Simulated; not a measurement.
Cell and atoms of molten Si₄₈O₉₄: The frame is taken from the liquid, at a set temperature of 3200 K (mean kinetic temperature of the stretch 3229 K), run with the CHGNet potential and a short-range wall. O atoms were pushed apart under 1.9 Å during the dynamics, to hinder bonds among them. The volume is set by the preparation, not predicted. It is a model cell: composition and starting density were chosen by hand, and all elements were melted together. Formal charges leave 4 electrons over. Levels lie close to the Fermi energy in this frame, and no moments were tried. The stretch lasted under a few ps.

```xyz
142
Lattice="12.9672 0.0000 0.0000 0.0000 12.9672 0.0000 0.0000 0.0000 12.9672" Properties=species:S:1:pos:R:3 pbc="T T T"
Si     8.4574     3.0623     2.3731
Si     5.6878     9.6068    12.2484
Si     4.0980     2.4425     6.7175
Si     4.5028    12.3994    11.3045
Si     1.9183     3.1571     8.8298
Si    11.7686     6.1122     4.1746
Si     8.1761    10.3475    12.0513
Si     0.3755     5.8196     7.9809
Si     6.2195     4.6850     3.1857
Si     6.4631     2.7237     7.3174
Si     0.6760     1.0895     3.0316
Si     7.2536    12.6291     6.0384
Si     9.8300     2.3199    12.8836
Si     4.0383     5.8655     2.1864
Si     5.2209     5.4150    11.9722
Si    10.4908     5.6442    12.0167
Si     9.7122    11.6839     8.1122
Si     3.2992    10.0940     2.5598
Si     7.1900    12.3048     3.6696
Si     9.5730     8.7797     8.5496
Si    12.0464    12.2342     6.4172
Si     1.7744     6.4167     0.6260
Si     7.8648     4.7260    10.5959
Si     6.8589     7.0413     5.4279
Si     1.3727     9.4556    10.2245
Si     4.2109    10.8200     9.2062
Si    11.1740     4.6837     6.5938
Si     2.9091     1.7581     1.1977
Si    10.4649     8.4253     0.5173
Si     6.2445     2.2038    10.3387
Si     1.8750     3.7104     4.7430
Si     6.7416     9.2831     9.5756
Si     1.4984     6.6544     5.2550
Si     1.9631    11.6751     9.9573
Si     3.3823    12.3849     6.9156
Si    10.5903     0.6666     2.4253
Si     3.5979     2.8763    11.4870
Si     0.0364     2.4640     6.9760
Si     3.0336     8.7342    12.5346
Si    12.6536     7.3924     1.3356
Si    11.9325     7.5827    10.1533
Si     9.6418    10.5976     2.6494
Si     9.7716     8.5613     5.2230
Si     1.6900    11.5854     4.4708
Si     4.9831    12.9293     1.6186
Si     4.0262     7.9846     4.5195
Si     8.5635     0.1074    10.7473
Si     8.0464     5.1531     7.5522
O      9.7274     9.3164    12.4639
O      2.3180     7.3620    12.2678
O     10.0775     8.6483     6.8002
O      1.7496     4.8371     8.1227
O      9.6626     5.2607     7.2252
O      4.1599    11.7579     2.5624
O      3.0865     2.8264    12.8858
O     10.6603     1.1115     0.8419
O      5.2408     3.4972     6.6393
O      9.1568     5.6592    10.6830
O      7.2877     1.0684    10.4247
O      0.8270     6.0880     4.1082
O      5.1611    12.2882     9.8589
O      1.9512    10.2388     3.3128
O     12.6681     0.7660     6.8236
O      6.9885     6.0492     6.9054
O      4.6777     3.9710    11.1877
O      3.3987     2.4089     8.2907
O     12.1608     1.1478     3.0809
O      1.6668     0.9383     1.3788
O      9.4955     1.3485    11.3291
O      2.6785     5.6847     1.4898
O      1.3801     2.8218     3.2566
O      9.5247     9.9566     4.3065
O     10.4783     7.8507     9.6016
O      4.4088     0.7650     6.4964
O      6.2224     0.1731     2.5472
O      6.2502    11.5167     4.8076
O      5.4728     9.7335     8.7757
O      6.3816     5.8538    10.8158
O      4.3174     6.6475     3.4683
O      2.4646    12.2564     8.4149
O      0.4055     6.8267     6.4884
O      8.8322     4.4724     3.1478
O      8.4988     2.6002     0.7591
O      4.6871     4.4245     2.5210
O      2.3438     3.3514    10.5616
O      2.1356     9.7269    11.7034
O      3.2024     2.7896     5.3110
O     10.0809    10.1978     8.8457
O      2.1148     9.1831     8.7907
O     10.1990     6.9624    12.9170
O     12.0000     8.6302     0.5939
O     12.0218     5.0241     7.8815
O     10.6972    11.8718     2.8067
O      2.3983     5.2326     5.1076
O      0.0389     8.5727    10.6138
O      8.1646     7.9851     5.6556
O      1.2212     7.7837     1.9106
O      4.4220     1.6163     1.8696
O      1.0741    12.7380     3.6450
O      4.6252    12.9293     0.1192
O      0.5975    11.0014    10.2436
O      7.9789     8.1046     8.6432
O      6.7631     0.9339     6.9118
O      4.7387     1.5444    11.0194
O     11.1959    12.1341     7.6054
O      0.4996    11.4611     5.9250
O      2.9983    11.8156     5.3119
O     10.8780     5.1828     5.0461
O      0.1196     5.5688     0.3888
O      8.5893    11.7848    11.7649
O      5.3310     7.3911     5.4173
O      9.5584     1.8951     3.0097
O     10.1155     9.2007     2.1133
O      6.7108     5.6611     4.3971
O      7.5955     4.5973     8.9813
O      4.2495     9.4297     3.9207
O      7.8913     0.4811     4.6974
O      7.5675    10.7437    10.3224
O      7.9598    11.2391     2.3953
O      6.0538     8.7522    11.0724
O      4.6624     5.7013     0.4981
O      4.3023    11.1655     7.5509
O      2.8203    12.8069    10.9560
O      0.2985     3.3561     5.7321
O      2.6423     7.8619     5.5639
O      9.7498     0.0599     9.2687
O     11.8789     6.3872     2.4754
O     10.9032     7.5799     4.6080
O      0.2099     6.9466     9.0585
O      6.9980     3.6437    11.2068
O      8.8494    12.0243     6.8176
O      5.7928     2.7325     8.9372
O      0.4898     2.8613     8.3629
O      2.6867     9.6687     0.9956
O     11.3495     2.7924     6.4470
O     10.1583     4.2470    12.8368
O      6.8548     3.1238     3.1354
O      5.1734    10.9747    11.4058
O      7.6662     3.7181     6.8056
O      4.5647     8.7061     0.0973
O      7.0063     9.9816     0.1956
O     11.6665     6.1684    11.0400
```

These are PBE, scalar-relativistic without spin-orbit coupling (plane waves to 420 eV, PAW) values and carry that method's errors. Sampling: the zone centre alone; Fermi-Dirac width 0.1 eV; no spin polarisation. One k-point is coarse where levels lie close to the Fermi energy, as here: forces can move by some tenths of an eV/Å on a denser mesh.

Question: What static pressure (without the ions' kinetic part) does the frame have on this sampling and cutoff?

Answer: -0.94 GPa

Question: Predict the force on each atom.

Answer: 
| atom | Fx | Fy | Fz |
|---|---|---|---|
| Si1 | 0.27 | 2.04 | 3.91 |
| Si2 | -2.54 | 2.80 | 2.83 |
| Si3 | -5.62 | -3.24 | -1.39 |
| Si4 | -2.92 | 4.58 | 0.96 |
| Si5 | 6.98 | 4.91 | 2.55 |
| Si6 | 1.59 | 6.10 | -4.01 |
| Si7 | 1.73 | -3.22 | -1.25 |
| Si8 | 4.49 | 2.73 | -1.26 |
| Si9 | 3.16 | -2.52 | 0.92 |
| Si10 | 4.37 | -0.94 | 1.28 |
| Si11 | 5.14 | 5.90 | -3.37 |
| Si12 | 2.03 | 0.80 | -0.17 |
| Si13 | -0.18 | -1.45 | -1.94 |
| Si14 | 3.25 | -2.69 | -3.01 |
| Si15 | 1.34 | -0.88 | -2.82 |
| Si16 | -2.22 | -0.59 | -2.26 |
| Si17 | 1.65 | 2.79 | 3.07 |
| Si18 | 2.71 | 2.56 | -2.22 |
| Si19 | -0.76 | -0.26 | -3.46 |
| Si20 | -0.67 | -5.20 | -3.74 |
| Si21 | 6.53 | 2.48 | -5.77 |
| Si22 | -9.46 | 4.39 | -4.44 |
| Si23 | -1.38 | 5.49 | -3.77 |
| Si24 | 1.57 | -4.13 | 2.65 |
| Si25 | -0.67 | -1.90 | -2.34 |
| Si26 | 1.03 | 1.40 | -2.00 |
| Si27 | -5.65 | -5.24 | 0.10 |
| Si28 | 5.83 | 3.15 | -0.67 |
| Si29 | -3.69 | 1.27 | 2.62 |
| Si30 | -1.87 | 1.96 | 2.65 |
| Si31 | -0.27 | -2.22 | 1.80 |
| Si32 | 2.23 | -0.14 | 1.36 |
| Si33 | 4.78 | 2.67 | 8.75 |
| Si34 | 6.69 | 4.10 | -2.39 |
| Si35 | 1.42 | -1.55 | 0.96 |
| Si36 | 0.60 | 1.62 | 1.37 |
| Si37 | 1.54 | -2.05 | -6.47 |
| Si38 | -8.96 | -5.88 | -4.92 |
| Si39 | -0.65 | 3.53 | 4.37 |
| Si40 | 2.60 | -5.07 | 3.61 |
| Si41 | 2.19 | -5.56 | -2.28 |
| Si42 | -3.13 | 0.91 | 4.90 |
| Si43 | -1.76 | 0.40 | 0.02 |
| Si44 | -1.43 | -4.62 | 2.60 |
| Si45 | -2.45 | -0.03 | 4.28 |
| Si46 | 0.85 | -2.77 | 3.38 |
| Si47 | 4.18 | 1.88 | -2.34 |
| Si48 | 2.95 | -3.20 | -0.96 |
| O49 | -4.87 | 4.45 | -3.18 |
| O50 | -0.62 | -4.02 | 1.56 |
| O51 | 0.45 | 0.92 | 3.84 |
| O52 | -0.07 | -0.75 | 1.04 |
| O53 | 0.48 | -0.02 | -0.12 |
| O54 | -1.16 | -2.15 | -1.68 |
| O55 | -2.66 | -1.77 | 7.01 |
| O56 | 0.16 | 0.69 | -1.44 |
| O57 | 0.20 | 0.28 | -0.89 |
| O58 | 1.92 | -0.90 | 3.28 |
| O59 | 0.64 | -2.77 | 0.05 |
| O60 | -10.88 | -1.38 | -8.54 |
| O61 | -0.54 | 1.20 | -4.37 |
| O62 | -3.80 | 3.21 | 3.97 |
| O63 | 2.38 | 2.26 | -0.34 |
| O64 | -1.88 | 4.31 | -2.57 |
| O65 | 0.98 | 3.96 | 1.52 |
| O66 | -3.40 | 1.46 | -1.28 |
| O67 | -6.62 | 0.05 | -1.21 |
| O68 | -4.59 | -1.54 | 2.24 |
| O69 | 1.46 | 2.70 | 4.20 |
| O70 | 0.89 | -4.38 | 4.16 |
| O71 | 0.33 | -1.30 | 1.21 |
| O72 | 0.36 | -0.23 | 0.20 |
| O73 | -1.22 | 1.28 | -1.44 |
| O74 | -2.79 | 0.35 | 0.95 |
| O75 | 3.41 | -0.60 | 1.20 |
| O76 | 2.45 | 1.64 | 2.30 |
| O77 | 0.02 | -1.03 | 0.34 |
| O78 | -0.77 | 0.67 | 2.99 |
| O79 | -1.48 | 3.74 | 1.11 |
| O80 | -1.97 | 1.98 | -1.11 |
| O81 | 0.78 | -2.06 | 0.97 |
| O82 | 0.35 | -0.81 | -2.73 |
| O83 | -1.46 | 0.27 | 0.79 |
| O84 | 1.07 | -0.60 | 1.78 |
| O85 | -1.87 | -1.37 | -3.42 |
| O86 | 0.16 | 0.36 | -2.41 |
| O87 | -1.56 | 0.21 | 0.80 |
| O88 | -0.82 | 4.66 | 0.25 |
| O89 | -0.72 | 0.46 | 2.87 |
| O90 | -0.75 | -1.13 | 1.54 |
| O91 | 2.87 | 0.45 | -0.41 |
| O92 | -1.18 | -1.13 | 0.04 |
| O93 | -0.78 | 2.68 | -1.44 |
| O94 | 2.52 | -2.44 | 1.32 |
| O95 | 0.60 | 2.89 | 2.66 |
| O96 | -0.63 | -0.35 | -2.89 |
| O97 | -1.32 | -2.55 | -3.26 |
| O98 | -3.03 | -0.70 | -0.27 |
| O99 | 1.14 | -1.17 | 0.44 |
| O100 | -0.19 | -1.45 | -5.19 |
| O101 | -1.36 | -0.07 | 0.12 |
| O102 | -0.53 | 4.03 | 2.24 |
| O103 | 0.07 | 2.19 | 1.32 |
| O104 | 0.29 | 1.86 | 0.74 |
| O105 | -3.38 | -2.57 | 4.84 |
| O106 | 0.33 | -0.58 | -2.33 |
| O107 | 0.91 | 1.23 | 2.27 |
| O108 | 1.24 | -2.03 | 0.73 |
| O109 | 3.82 | 5.00 | 0.87 |
| O110 | 2.79 | 6.13 | 2.77 |
| O111 | -2.31 | 3.35 | 0.24 |
| O112 | 0.35 | -2.05 | -0.36 |
| O113 | 0.29 | -2.50 | -4.07 |
| O114 | -0.02 | 0.34 | -0.97 |
| O115 | 1.02 | 0.58 | 1.98 |
| O116 | -0.50 | 0.46 | -3.10 |
| O117 | -0.20 | -2.36 | -0.94 |
| O118 | -1.00 | -6.15 | -1.46 |
| O119 | 2.50 | 0.62 | 2.42 |
| O120 | 2.98 | -4.09 | -5.45 |
| O121 | 2.30 | 1.12 | -1.55 |
| O122 | -0.25 | 1.20 | -1.61 |
| O123 | -0.43 | -1.48 | 1.04 |
| O124 | 7.10 | 2.86 | -4.69 |
| O125 | 0.89 | -0.82 | -3.06 |
| O126 | -4.00 | -3.30 | 1.45 |
| O127 | -0.95 | 0.90 | 0.66 |
| O128 | 1.08 | -0.83 | -0.84 |
| O129 | -1.82 | 0.19 | 1.24 |
| O130 | -0.94 | -7.23 | 1.79 |
| O131 | -4.20 | -0.34 | -1.48 |
| O132 | 1.62 | -0.39 | -3.43 |
| O133 | -1.26 | -2.16 | 3.95 |
| O134 | 1.34 | 0.14 | 2.65 |
| O135 | -1.11 | 3.89 | 2.93 |
| O136 | 1.11 | -2.08 | -1.09 |
| O137 | -0.64 | -0.08 | -1.41 |
| O138 | 0.13 | -5.42 | 5.73 |
| O139 | -0.53 | -3.40 | -0.05 |
| O140 | 2.40 | -0.23 | -1.40 |
| O141 | 0.73 | 0.08 | -0.85 |
| O142 | 0.68 | 0.43 | 0.09 |
(forces in eV/Å)
